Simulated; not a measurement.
The reference is SnTeO$_{3}$ (space group R3c, No. 161; a = 6.5308 Å, c = 14.2223 Å (hexagonal axes); a hypothetical phase, not in the database extracts checked).

(Cell as relaxed with PBE.)

Levels (PAW): PBE (420 eV, no SOC); PBEsol (420 eV, without spin-orbit coupling).

Each level relaxes its own structure.

```csv
base,PBE,PBEsol
volume per atom,17.51 Å³,15.62 Å³
lattice parameter a,6.531 Å,6.354 Å
band gap,2.45 eV,2.18 eV
```

Modification: the cell is scaled by 1.0190 in all directions, atoms relaxed at fixed cell.

```json
[
 {"quantity": "largest internal atomic displacement", "PBE": "0.080 Å", "PBEsol": "0.051 Å"},
 {"quantity": "band gap", "PBE": "2.56 eV", "PBEsol": "2.28 eV"},
 {"quantity": "smallest direct gap", "PBE": "2.70 eV", "PBEsol": "2.49 eV"},
 {"quantity": "gap character", "PBE": "indirect, Γ → S₂", "PBEsol": "indirect, Γ → S₀"},
 {"quantity": "valence-band top at Γ (three highest levels, from the VBM)", "PBE": "0.00, -0.19, -1.56 eV", "PBEsol": "0.00, -0.38, -1.78 eV"}
]
```

PBE's largest internal atomic displacement lies 0.0281 Å above PBEsol's; PBE's band gap lies 0.288 eV above PBEsol's; PBE's smallest direct gap lies 0.21 eV above PBEsol's; they agree on the gap character, indirect from Γ to S (S₀ and S₂ are symmetry-equivalent points). Neither level is exact; PBEsol is the comparison here, not a measurement.

Spin-orbit coupling, missing from the scalar runs, can matter with Te. The cells carry an imposed strain or load. No phonon test of stability was made.
